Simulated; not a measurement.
Consider the energy of forming a cell of C (diamond, Fd-3m) with a neutral vacancy from graphite. Reaction: 7 C (graphite) → cell A. The sign is products less reactants.

Cell A: a supercell of 8 sites of C (diamond, Fd-3m) with one empty C site amid 4 C; spin state with PBE: run without spin, k-point mesh 8×8×8.
```xyz
7
Lattice="3.5570 0.0000 0.0000 0.0000 3.5570 0.0000 0.0000 0.0000 3.5570" Properties=species:S:1:pos:R:3 pbc="T T T"
C      0.9418     0.9418     0.9418
C      0.0000     1.7785     1.7785
C      0.9418     2.6152     2.6152
C      1.7785     0.0000     1.7785
C      2.6152     0.9418     2.6152
C      1.7785     1.7785     0.0000
C      2.6152     2.6152     0.9418
```

Reference: C (graphite, P6₃/mmc), 4 atoms in the cell, k-point mesh 18×18×6 on the run's own vectors. Conventional cell: a = 2.4650 Å, b = 2.4650 Å, c = 6.7411 Å, α = 90.00°, β = 90.00°, γ = 120.00°.

Computed with an electronic-structure code (plane waves, PAW), its PAW set soft_1, cutoff 420 eV, 500 eV for r2SCAN. The structures are at rest with PBE+D3(BJ), within the held lattices; other levels are single points on them. HSE06 runs on coarser k-point meshes, mended by the PBE difference between the two meshes. Some cells are metallic or hold partly filled levels, where a hybrid on a coarse mesh is less sure. Neutral cells; Fermi-Dirac smearing of at most 0.05 eV in the solids, energies taken to zero width. The lattices are those relaxed with PBE+D3(BJ), so at other levels the solids can be strained, which adds to the spread. A dispersion term (D3(BJ), or D4 for r2SCAN) was computed beside these levels and is taken off wherever the name lacks it. Nuclei at rest; no vibrational terms. The structures are the rest points that the relaxations reached, not proven lowest. Values are for these cell sizes. Cell A has symmetry P-43m and got no random move, so less symmetric positions, which may lie lower, weren't tried. Nor were magnetic states of the vacancy, which may also lie lower, as its dangling bonds leave partly filled levels.

**Question.** Predict the value from PBE+D3(BJ).

**Answer.** 6.01 eV, for 7 C (graphite) → cell A.

**Question.** How does the value move with the functional?

**Answer.** 
| Method | value (eV) | less PBE+D3(BJ) |
|---|---|---|
| r2SCAN | 6.43 | 0.42 |
| r2SCAN+D4 | 6.32 | 0.31 |
| HSE06 | 6.70 | 0.69 |

The levels span 0.69 eV, from PBE+D3(BJ) (6.01) to HSE06 (6.70).

The program is a code for electronic structure.
